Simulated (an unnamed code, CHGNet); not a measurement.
## Enthalpy of formation of BeI₂ (Ibam, No. 72): levels of theory against measurement

Reference value: -0.652 eV/atom (measured, 298 K, copied from a table, unchecked, not corrected to a static lattice; as tabulated in NASA TM-4513).

```csv
level (code),value (eV/atom)
CHGNet-r²SCAN (CHGNet),…
LDA (unnamed code),-0.527
PBE (unnamed code),-0.582
PBEsol (unnamed code),-0.546
PBE-D3(BJ) (unnamed code),…
PBE-D4 (unnamed code),…
r²SCAN (unnamed code),-0.662
r²SCAN-D4 (unnamed code),-0.654
r²SCAN+rVV10 (unnamed code),-0.637
```

### Question
Fill in the missing entries.

### Answer

- CHGNet-r²SCAN (CHGNet), value (eV/atom): -0.682
- PBE-D3(BJ) (unnamed code), value (eV/atom): -0.496
- PBE-D4 (unnamed code), value (eV/atom): -0.561

Differences against the reference: CHGNet-r²SCAN -0.030 eV/atom, LDA +0.125 eV/atom, PBE +0.070 eV/atom, PBEsol +0.106 eV/atom, PBE-D3(BJ) +0.156 eV/atom, PBE-D4 +0.091 eV/atom, r²SCAN -0.010 eV/atom, r²SCAN-D4 -0.002 eV/atom, r²SCAN+rVV10 +0.015 eV/atom.

Nearest, and too close to rank with a margin of 0.030 eV/atom (twice that across the reference) picked here for doubts on the reference and the settings, and for temperature and zero-point motion: r²SCAN-D4 (-0.002 eV/atom), r²SCAN (-0.010 eV/atom), r²SCAN+rVV10 (+0.015 eV/atom), CHGNet-r²SCAN (-0.030 eV/atom). PBE-D3(BJ) (+0.156 eV/atom) lies farthest from it. Within 0.2 eV/atom: CHGNet-r²SCAN, LDA, PBE, PBEsol, PBE-D3(BJ), PBE-D4, r²SCAN, r²SCAN-D4, r²SCAN+rVV10.

The measured value isn't corrected to a static lattice, so vibrations enter the comparison.  Density-functional levels without +SOC have no spin–orbit coupling, which shifts binding energies of heavy elements. Each level is taken at its own relaxed cell, except that PBE-D4 has the same BeI₂ cell and atomic positions as PBE-D3(BJ). The unnamed code's density-functional and Hartree–Fock values are scalar-relativistic unless marked +SOC, with PAW data made under PBE.

Machine-learned potentials (CHGNet-r²SCAN) are trained on DFT data, which may include these solids.

Differences are worked out from the printed values.
